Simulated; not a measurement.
```yaml
crystal:
  lattice:
    - [-0.00064, 5.59359, 5.59359]
    - [5.59295, 0.00000, 5.59295]
    - [5.59295, 5.59295, 0.00000]
  atoms:
    - { symbol: Ga, position: [0.00733, 0.99811, 0.99728] }
    - { symbol: Ga, position: [0.00088, 0.99971, 0.49971] }
    - { symbol: Ga, position: [0.00733, 0.49728, 0.99728] }
    - { symbol: Ga, position: [0.00733, 0.49728, 0.49811] }
    - { symbol: Ga, position: [0.49472, 0.00505, 0.99518] }
    - { symbol: Ga, position: [0.49472, 0.00505, 0.50505] }
    - { symbol: Ga, position: [0.49206, 0.50265, 0.00265] }
    - { symbol: Ga, position: [0.49472, 0.49518, 0.50505] }
    - { symbol: P, position: [0.12510, 0.12503, 0.12484] }
    - { symbol: P, position: [0.12510, 0.12503, 0.62503] }
    - { symbol: P, position: [0.12467, 0.62511, 0.12511] }
    - { symbol: P, position: [0.12510, 0.62484, 0.62503] }
    - { symbol: As, position: [0.62526, 0.12469, 0.12503] }
    - { symbol: P, position: [0.62513, 0.12496, 0.62496] }
    - { symbol: As, position: [0.62526, 0.62503, 0.12503] }
    - { symbol: As, position: [0.62526, 0.62503, 0.62469] }
```

The mixing enthalpy is taken against the end members in the zinc blende type, relaxed in the same cell and mesh.

Levels used, each named beside its values: PBE (plane waves to 420 eV, PAW); HSE06 (plane waves to 420 eV, PAW). Geometries and values that name no level are of the first. Spin–orbit coupling is left out; PBE gaps are too small against experiment. Its k-point mesh 4×4×4, Fermi–Dirac width 0.01 eV. HSE06 ran on meshes of its own (3×3×3); its edges and gaps are taken over the mesh and over extra points off it, mostly where PBE has its edges.

Problem. Give the composition and order of this alloy cell, and its volume, bond lengths, mixing enthalpy and gap.

Solution. A 16-atom cell of Ga(P,As) started in the zinc blende structure, site fractions P 0.625, As 0.375, short-range order -0.07 in the first shell of the mixed sites (0 is random, a negative value favours unlike neighbours), space group R3m at the end, an ordered arrangement that its symmetry holds.
* **volume per atom**: 21.87 Å³
* **Ga–P bonds**: 2.403 Å on average, from 2.373 to 2.427 (20)
* **As–Ga bonds**: 2.455 Å on average, from 2.441 to 2.468 (12)
* **mixing enthalpy per site of the mixed sublattice**: 20 meV
* **departure of the mean lattice parameter from Vegard's line**: under 0.15 %, inside the noise of the relaxations
* **PBE gap over the mesh and listed points off it**: 0.93 eV
* **HSE06 gap (3×3×3 mesh)**: 1.79 eV
